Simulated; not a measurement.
# Alloy series in As

Consider As in the A7 type structure (space group R-3m, No. 166; a = 3.7840 Å, c = 10.1065 Å (hexagonal axes); layered).

The other end (x = 1) is Bi (space group R-3m, No. 166): 34.58 Å³/atom, gap zero.

Bi replaces a fraction x of As; each row is one arrangement (x, atoms in the cell, starting space group or random), fully relaxed.

Method: DFT with PBE-D3(BJ), PAW potentials and a 420 eV plane-wave cutoff, no spin-orbit coupling, earlier PAW set.

Notes on the quantities. mixing energy: to 0.01 eV only: unlike meshes or grids; deviation of the volume from the linear: Vegard-type) interpolation.

| variant | mixing energy | shortest interatomic distance | deviation of the volume from the linear |
|---|---|---|---|
| base | – | 2.535 Å | – |
| x(Bi) = 0.25, 8 atoms, P2/m | +0.03 eV/atom | 2.510 Å | [?] |
| x(Bi) = 0.625, 8 atoms, P1 | 0.00 eV/atom | 2.832 Å | -1.0 % |
| x(Bi) = 0.75, 8 atoms, R3m | +0.01 eV/atom | [?] | [?] |
| x(Bi) = 0.75, 8 atoms, P-1 | +0.05 eV/atom | [?] | +1.1 % |

Problem. Fill in the withheld entries from the trend.

Solution. 
- x(Bi) = 0.25, 8 atoms, P2/m, deviation of the volume from the linear: +0.9 %
- x(Bi) = 0.75, 8 atoms, R3m, shortest interatomic distance: 2.864 Å
- x(Bi) = 0.75, 8 atoms, R3m, deviation of the volume from the linear: -1.3 %
- x(Bi) = 0.75, 8 atoms, P-1, shortest interatomic distance: 2.525 Å

These are small ordered cells, not random alloys; other orderings at the same x differ. Spin-orbit coupling, missing from the scalar runs, can matter with Bi. No phonon test of stability was made. All final runs are without spin polarisation. A zero or small gap of BiAs3, Bi5As3 and Bi3As can be the functional's error rather than a property of the material.
